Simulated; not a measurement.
**(Cd,Hg)S alloys, zinc blende start, 16-atom cells**

Cells and atoms relaxed. Order is of the mixed sites (0 random, negative unlike neighbours favoured); cells of high symmetry are ordered arrangements. Cell (3) is one too, not a random alloy: its first shell averages to 0, but all second neighbours on the mixed sites are unlike. Sheared cells and those that changed their type are left out. Enthalpies are against end members in the zinc blende type. The zinc blende type need not be the stable form of CdS and HgS, so that mixing against the stable forms can cost more.

Computed with PBE (plane waves to 420 eV, PAW). Spin–orbit coupling is left out; with elements this heavy it can move edges by tenths of an eV.

```json
[
 {"site fractions": "(1) Cd 0.250, Hg 0.750", "space group": "Amm2", "order in the first shell": "-0.11", "volume (Å³/atom)": "26.62", "mixing enthalpy (meV a site of the first mixed sublattice)": "5", "PBE gap (eV)": "0.01"},
 {"site fractions": "(2) Cd 0.500, Hg 0.500", "space group": "P-4m2", "order in the first shell": "-0.33", "volume (Å³/atom)": "26.40", "mixing enthalpy (meV a site of the first mixed sublattice)": "7", "PBE gap (eV)": "0.22"},
 {"site fractions": "(3) Cd 0.500, Hg 0.500", "space group": "R3m", "order in the first shell": "0.00", "volume (Å³/atom)": "26.40", "mixing enthalpy (meV a site of the first mixed sublattice)": "6", "PBE gap (eV)": "?"}
]
```

Question: Complete the blanks.

Answer: 
- (3) Cd 0.500, Hg 0.500, PBE gap (eV): 0.14
